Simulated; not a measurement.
A self-consistent single point of Hg (Imma, 2 atoms in the cell) with the unnamed code.

Method of the run: LDA (PW92), default PAW files made with PBE (plane waves; the unnamed code).

```xyz
2
Lattice="-2.9151 2.9151 1.5647 2.9151 -2.9151 1.5647 2.9151 2.9151 -1.5647" Properties=species:S:1:pos:R:3 pbc="T T T"
Hg     0.0000     2.9151     0.8323
Hg     0.0000     0.0000     0.0000
```

Reference input (self-consistent single point, DFT, LDA (PW92), plane waves, default PAW files made with PBE): basis.ecutwfc = 30.9 Ry; kpoints.mp_grid.grid = 12 12 12; hamiltonian.xc = lda; hamiltonian.pseudopotentials = {kind: paw} (the program's default PAW files); scf.occupations.method = gaussian; scf.occupations.width = 0.0073 Ry. This run's input differs from it in these lines:

Unnamed-code input:
```diff
@@ -11,3 +11,3 @@
 kpoints:
-  mp_grid: { grid: [12, 12, 12] }
+  mp_grid: { grid: [11, 11, 11], shift: [0.5, 0.5, 0.5] }
 hamiltonian:
```

Output, abridged:

```
SCF iter   1: F=—  HF=-27044.754013 eV  |F-HF|=—  |Δ(HF+E_count)|=         —  Δρ=4.92e-3  dr2=9.76e-3  ethr=1.77e-3  ⟨swp⟩=5.8  Hψ=20079  notcnv=0
all-band conjugate gradients solve this SCF's bands
preconditioner: auto → Kerker (q_TF=auto, 2.602 Å⁻¹)
SCF iter   2: F=—  HF=-27044.752361 eV  |F-HF|=—  |Δ(HF+E_count)|=   1.65e-3  Δρ=2.34e-3  dr2=1.76e-3  ethr=2.44e-5  ⟨swp⟩=2.2  Hψ=8798  notcnv=0
SCF iter   3: F=—  HF=-27044.751797 eV  |F-HF|=—  |Δ(HF+E_count)|=   5.64e-4  Δρ=5.22e-4  dr2=5.37e-5  ethr=4.40e-6  ⟨swp⟩=2.1  Hψ=7259  notcnv=0
SCF iter   4: F=—  HF=-27044.751809 eV  |F-HF|=—  |Δ(HF+E_count)|=   1.24e-5  Δρ=7.06e-5  dr2=3.15e-6  ethr=1.34e-7  ⟨swp⟩=2.6  Hψ=8972  notcnv=0
SCF iter   5: F=—  HF=-27044.751809 eV  |F-HF|=—  |Δ(HF+E_count)|=   2.18e-7  Δρ=2.71e-5  dr2=4.26e-7  ethr=7.87e-9  ⟨swp⟩=2.7  Hψ=7711  notcnv=0
SCF iter   6: F=-27044.751809 eV  HF=-27044.751809 eV  |F-HF|=1.04e-8  |Δ(HF+E_count)|=   6.56e-9  Δρ=5.53e-6  dr2=2.17e-8  ethr=2.50e-10  ⟨swp⟩=4.4  Hψ=17692  notcnv=0
SCF 1 converged in 6 iterations: F = -27044.751809 eV  dr2 = 2.17e-8
Free energy (F): -27044.751809 eV
Internal energy: -27044.747999 eV  (E = F + TS)
E sigma→0 (E₀):  -27044.749904 eV
Entropy (-TS):   -0.003811 eV (-1.905 meV/atom)
Fermi energy:    12.239861 eV
--- Forces (eV/Å), atoms counted from 1 ---
  atom   1  Hg     0.00000000     0.00000000     0.00083116
  atom   2  Hg     0.00000000     0.00000000    -0.00083116
--- Stress (GPa, compression-positive) ---
       -3.736019       0.000000       0.000000
        0.000000      -3.896145       0.000000
        0.000000       0.000000      -4.556326
  P = ⅓ Tr σ = -4.0628 GPa (-40.628 kbar)
  The stress holds the Pulay correction. Without it, at fixed plane waves, as pw.x and ABINIT print it: P = -4.0941 GPa
```

The run converged in 6 iterations. Against the reference run the free energy rises by 1.7 meV/atom, the pressure goes from -4.38 to -4.06 GPa and the largest force falls from 0.005 to 0.001 eV/Å, so the choice of k-mesh shifts it by about as much as the force itself.

The starting cell comes from a database of computed structures (which also holds hypothetical and non-ambient phases and stackings), without a prior relaxation at this level. Its lattice was rescaled by up to half a per cent. One atom was moved a little off its site on purpose, which lowers the tetragonal symmetry to Imma. This is not the rhombohedral solid into which liquid mercury freezes at ambient pressure. The unnamed code's pressure includes its estimate of the finite-basis (Pulay) stress.
